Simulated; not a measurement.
# CdSe: strain along the normal

CdSe (zinc blende, F-43m, 29.739 Å³/atom at rest) under an equal strain ε in the (111) plane with the normal axis free, as in a coherent film. PBE in a plane-wave DFT program (PAW, default set), 420 eV, 9×9×9 Γ-centred mesh, Fermi-Dirac smearing 0.05 eV; ions are relaxed within the symmetry of each cell.

Here s stands for strain and y for normal strain.

| strain (%) | normal strain (%) |
|---|---|
| -1.25 | 1.03 |
| -0.83 | 0.68 |
| -0.42 | 0.33 |
| 0.00 | 0.00 |
| 0.42 | -0.36 |
| 0.83 | -0.69 |
| 1.25 | -1.03 |
| 2.50 | ? |

**Question.** Fit y against s with a straight line, and predict the withheld value at s = 2.50.

**Answer.** Means: s 0, y -0.006. About the means, the sum of products is -4.0019 and the sum of squares of s is 4.8556; the slope is their ratio. Least squares gives y = -0.006 - 0.8242·s. Residuals (row less fit): 0.006, 0.002, -0.010, 0.006, -0.008, 0.000, 0.006; standard error 0.007 (degrees of freedom: 5). The slope, -0.82 ± 0.00, is the elastic response of the normal axis. At the withheld row, y = -0.006 - 0.8242 × 2.50 = -2.067%. The calculation gives -2.02%, 0.047% above the prediction (1.5 % of the range of y in the table). The row lies outside the fitted rows, so this is an extrapolation. From the scatter of the fitted rows alone, a prediction at this place has a standard error of 0.012%, so the miss is 3.9 times that.

One order more, fitted to all 13 runs of the series, follows each within 0.01, so the miss is the next term of a smooth law. CdSe stands in this structure, whereas wurtzite is the usual form. Rows are the converged runs of the series near zero and its far end; series whose fitted rows scatter by over a few per cent of the range, as at a crossing or softening among them, aren't shown in this form. Most that stay on the fit to the last digits aren't either.
